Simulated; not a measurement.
# A computed series for K2S: response to strain

Base system: K2S in the anti-fluorite structure (space group Fm-3m, No. 225; a = 7.4620 Å).

Strains are applied to the cell and any free atomic positions relax.

Computed with PBE, spin-orbit coupling left out.

Notes on the quantities. energy relative to the base: free energy F.

```csv
change,smallest direct gap,energy relative to the base,width of the top valence band,band gap
base,2.50 eV,0 meV/atom,0.18 eV,2.32 eV
isotropic strain −3.00 %,2.82 eV,+18 meV/atom,0.27 eV,2.56 eV
isotropic strain −2.50 %,2.77 eV,+12 meV/atom,0.25 eV,2.52 eV
isotropic strain −1.50 %,2.66 eV,+4.3 meV/atom,0.22 eV,2.44 eV
isotropic strain −1.00 %,2.60 eV,+1.9 meV/atom,0.20 eV,2.40 eV
isotropic strain −0.50 %,2.55 eV,+0.5 meV/atom,0.19 eV,2.36 eV
isotropic strain +0.50 %,2.45 eV,+0.4 meV/atom,0.16 eV,2.29 eV
isotropic strain +1.50 %,2.35 eV,+3.7 meV/atom,0.14 eV,2.21 eV
isotropic strain +2.00 %,2.30 eV,+6.6 meV/atom,0.13 eV,2.18 eV
isotropic strain +2.50 %,2.26 eV,+10 meV/atom,0.12 eV,2.14 eV
```

Stability against distortions was not tested.
